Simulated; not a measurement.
```
BaSnO3
1.0
    4.11599    -0.01428    -0.01428
   -0.01428     4.11599    -0.01428
   -0.01428    -0.01428     4.11599
Ba Sn O
1 1 3
Cartesian
  2.04372   2.04372   2.04372
  0.00000   0.00000   0.00000
 -0.00714   2.05799  -0.00714
  2.05799  -0.00714  -0.00714
 -0.00714  -0.00714   2.05799
```

The numbers are results of PBEsol with spin-orbit coupling, rigid bands (plane waves, PAW), not measurements. Condition of this run: uniaxial stress along [111] of 2 GPa (compression positive) (the target of the relaxation). How the cell was made: cell and atoms relaxed with PBEsol, then loaded as said.

What conductivity effective mass do dilute electrons have at 300 K?

0.173 mₑ.

What conductivity effective mass do dilute holes have at 300 K?

1.91 mₑ.

And the band gap?

0.90 eV at this level; semilocal functionals usually fall short of the measured gap.

Rigid bands, one relaxation time for all states, no polarons.
